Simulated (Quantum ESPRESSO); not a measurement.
**A self-consistent single point of ZrTiB4 (P6/mmm, 6 atoms in the cell) with Quantum ESPRESSO**

Computed with PBEsol, PseudoDojo standard norm-conserving (PBESOL) pseudopotentials (plane waves; Quantum ESPRESSO 7.5).

This input was run:

```fortran
&control
   calculation = 'scf'
   outdir = './tmp/'
   pseudo_dir = './'
   tprnfor = .true.
   tstress = .true.
/
&system
   ibrav = 0
   nat = 6
   ntyp = 3
   ecutwfc = 85
   occupations = 'smearing'
   smearing = 'cold'
   degauss = 0.0147
/
&electrons
   conv_thr = 1.0d-10
   mixing_beta = 0.7
/
ATOMIC_SPECIES
Zr    91.2240  Zr.upf
Ti    47.8670  Ti.upf
B     10.8100  B.upf
ATOMIC_POSITIONS angstrom
Zr    0.000000000    0.000000000    3.397250000
Ti    0.000000000    0.000000000    0.000000000
B     0.000000000    1.788123199    5.207508635
B     1.548560116    0.894061600    1.586991365
B     1.548560116    0.894061600    5.207508635
B     0.000000000    1.788123199    1.586991365
K_POINTS automatic
10 10 4  0 0 0
CELL_PARAMETERS bohr
   5.852709013     0.000000000     0.000000000
  -2.926354507     5.068594686     0.000000000
   0.000000000     0.000000000    12.839744154
```

The program printed (abridged):

```
     Message from routine setup:
     using ibrav=0 with symmetry is DISCOURAGED, use correct ibrav instead
     G-vector sticks info
     --------------------
     sticks:   dense  smooth     PW     G-vecs:    dense   smooth      PW
     Sum         805     805    241                40263    40263    6269

     bravais-lattice index     =            0
     lattice parameter (alat)  =       5.8527  a.u.
     unit-cell volume          =     380.8911 (a.u.)^3
     number of atoms/cell      =            6
     number of atomic types    =            3
     number of electrons       =        36.00
     number of Kohn-Sham states=           22
     kinetic-energy cutoff     =      85.0000  Ry
     charge density cutoff     =     340.0000  Ry
     scf convergence threshold =      1.0E-10
     mixing beta               =       0.7000
     number of iterations used =            8  plain     mixing
     Exchange-correlation= PBESOL
                           (   1   4  10   8   0   0   0)

     crystal axes: (cart. coord. in units of alat)
               a(1) = (   1.000000   0.000000   0.000000 )
               a(2) = (  -0.500000   0.866025   0.000000 )
               a(3) = (   0.000000   0.000000   2.193812 )

     reciprocal axes: (cart. coord. in units 2 pi/alat)
               b(1) = (  1.000000  0.577350 -0.000000 )
               b(2) = (  0.000000  1.154701  0.000000 )
               b(3) = (  0.000000 -0.000000  0.455828 )

     ./Zr.upf
     Pseudo is Norm-conserving + core correction, Zval = 12.0
     Using radial grid of 1604 points,  6 beta functions with:

     ./Ti.upf
     Pseudo is Norm-conserving + core correction, Zval = 12.0
     Using radial grid of 1586 points,  6 beta functions with:

     ./B.upf
     Pseudo is Norm-conserving + core correction, Zval =  3.0
     Using radial grid of 1534 points,  4 beta functions with:

     atomic species   valence    mass     pseudopotential
     Zr               12.00    91.22400     Zr( 1.00)
     Ti               12.00    47.86700     Ti( 1.00)
     B                 3.00    10.81000     B ( 1.00)

     24 Sym. Ops., with inversion, found

   Cartesian axes

     site n.     atom                  positions (alat units)
         1        Zr     tau(   1) = (   0.0000000   0.0000000   1.0969061  )
         2        Ti     tau(   2) = (   0.0000000   0.0000000   0.0000000  )
         3        B      tau(   3) = (   0.0000000   0.5773503   1.6814034  )
         4        B      tau(   4) = (   0.5000000   0.2886751   0.5124087  )
         5        B      tau(   5) = (   0.5000000   0.2886751   1.6814034  )
         6        B      tau(   6) = (   0.0000000   0.5773503   0.5124087  )

     number of k points=    42  Marzari-Vanderbilt smearing, width (Ry)=  0.0147
                       cart. coord. in units 2pi/alat
        k(    1) = (   0.0000000   0.0000000   0.0000000), wk =   0.0050000
        k(    2) = (   0.0000000   0.0000000   0.1139569), wk =   0.0100000
        k(    3) = (   0.0000000   0.0000000  -0.2279138), wk =   0.0050000
   [... 39 lines left out ...]

     Dense  grid:    40263 G-vectors     FFT dimensions: (  36,  36,  75)

     Initial potential from superposition of free atoms

     starting charge      35.9953, renormalised to      36.0000

     Self-consistent Calculation

     iteration #  1     ecut=    85.00 Ry     beta= 0.70
     Davidson diagonalization with overlap
     ethr =  1.00E-02,  avg # of iterations =  2.0

     total energy              =    -243.42437548 Ry
     estimated scf accuracy    <       0.67952261 Ry

     iteration #  2     ecut=    85.00 Ry     beta= 0.70
     Davidson diagonalization with overlap
     ethr =  1.89E-03,  avg # of iterations =  6.2

     total energy              =    -242.67036713 Ry
     estimated scf accuracy    <       5.93470821 Ry

     iteration #  3     ecut=    85.00 Ry     beta= 0.70
     Davidson diagonalization with overlap
     ethr =  1.89E-03,  avg # of iterations =  7.3

     total energy              =    -243.50774324 Ry
     estimated scf accuracy    <       3.13937451 Ry

   [... 10 blocks of this kind left out ...]

     iteration # 14     ecut=    85.00 Ry     beta= 0.70
     Davidson diagonalization with overlap
     ethr =  3.65E-11,  avg # of iterations =  3.7

     total energy              =    -243.76643484 Ry
     estimated scf accuracy    <          2.0E-09 Ry

     iteration # 15     ecut=    85.00 Ry     beta= 0.70
     Davidson diagonalization with overlap
     ethr =  5.48E-12,  avg # of iterations =  5.4

     End of self-consistent calculation

          k = 0.0000 0.0000 0.0000 (  5047 PWs)   bands (ev):

   -41.3464 -32.9936 -17.8930 -17.5410 -17.5410 -11.4382 -10.5523 -10.5523
     2.3489   4.3736   8.1835  12.8633  12.8633  12.9935  13.1492  14.7584
    14.7584  15.4306  15.4306  16.0618  16.0618  17.0260

          k = 0.0000 0.0000 0.1140 (  5060 PWs)   bands (ev):

   -41.3464 -32.9936 -17.8923 -17.5410 -17.5410 -11.4410 -10.5523 -10.5523
     2.5679   3.9467   8.7922  11.6193  13.0073  13.0073  14.2217  14.2217
    14.3877  15.5981  15.5981  16.6105  16.7815  16.7815

   [... 40 blocks of this kind left out ...]

     the Fermi energy is    15.3847 ev

!    total energy              =    -243.76643484 Ry
     estimated scf accuracy    <          8.6E-11 Ry
     smearing contrib. (-TS)   =      -0.00038324 Ry
     internal energy E=F+TS    =    -243.76605160 Ry

     The total energy is F=E-TS. E is the sum of the following terms:
     one-electron contribution =     -35.54217081 Ry
     hartree contribution      =      37.47682611 Ry
     xc contribution           =     -47.37553662 Ry
     ewald contribution        =    -198.32517029 Ry

     convergence has been achieved in  15 iterations

     Forces acting on atoms (cartesian axes, Ry/au):

     atom    1 type  1   force =     0.00000000    0.00000000    0.00000000
     atom    2 type  2   force =     0.00000000    0.00000000    0.00000000
     atom    3 type  3   force =     0.00000000    0.00000000   -0.00043120
     atom    4 type  3   force =     0.00000000   -0.00000000    0.00043120
     atom    5 type  3   force =    -0.00000000    0.00000000   -0.00043120
     atom    6 type  3   force =     0.00000000   -0.00000000    0.00043120

     Total force =     0.000862     Total SCF correction =     0.000013

          total   stress  (Ry/bohr**3)                   (kbar)     P=      -43.98
  -0.00024749  -0.00000000  -0.00000000          -36.41       -0.00       -0.00
  -0.00000000  -0.00024749   0.00000000           -0.00      -36.41        0.00
  -0.00000000   0.00000000  -0.00040199           -0.00        0.00      -59.14

   JOB DONE.
```

The run converged in 15 iterations.

The starting cell comes from a database of computed structures (which also holds hypothetical and non-ambient phases and stackings), without a prior relaxation at this level. Spin polarisation is off. With a pressure of about -4 GPa the cell is away from its equilibrium volume at this level.

Cost on one core of a shared machine: roughly 2 min.
